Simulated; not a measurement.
Where the default PAW files enter, the runs use the earlier of the program's two default sets.

Given:

```xyz
8
Lattice="3.8089 0.0000 0.0000 -1.9045 3.2986 0.0000 0.0000 0.0000 12.4526" Properties=species:S:1:pos:R:3 pbc="T T T"
Zn     1.9045     1.0996     9.3386
Zn     0.0000     2.1991     3.1123
Zn     0.0000     0.0000     6.2263
Zn     0.0000     0.0000     0.0000
S      1.9045     1.0996    11.6772
S      0.0000     2.1991     5.4509
S      0.0000     0.0000     8.5592
S      0.0000     0.0000     2.3329
```

Space group of this cell: P6_3mc. The cell is taken as given.

Level of theory: r2SCAN (plane waves, PAW).

The current runs along the normal of the first two printed vectors; no spin-orbit coupling. Scaled by the factor s: all lengths (ions clamped). Meshes 12×12×4 and 12×12 across the current in all rows.

```json
[
 {"s": "0.98", "mean pressure (GPa)": "5.5", "slowest mid-gap decay constant κ (1/Å)": "0.186"},
 {"s": "1.00", "mean pressure (GPa)": "0.1", "slowest mid-gap decay constant κ (1/Å)": "0.175"},
 {"s": "1.02", "mean pressure (GPa)": "-4.0", "slowest mid-gap decay constant κ (1/Å)": "?"}
]
```

Problem. Take the slope of the slowest mid-gap decay constant κ against ln s from the two given rows, extrapolate to s = 1.02, and say what the run there gives.

Solution. Slope = (0.186 − 0.175) / ln 0.98 = -0.544 1/Å. The line gives 0.175 + (-0.544) × ln 1.02 = 0.164 1/Å. The run gives 0.163 1/Å, which agrees with the line within the rounding of the printed values.
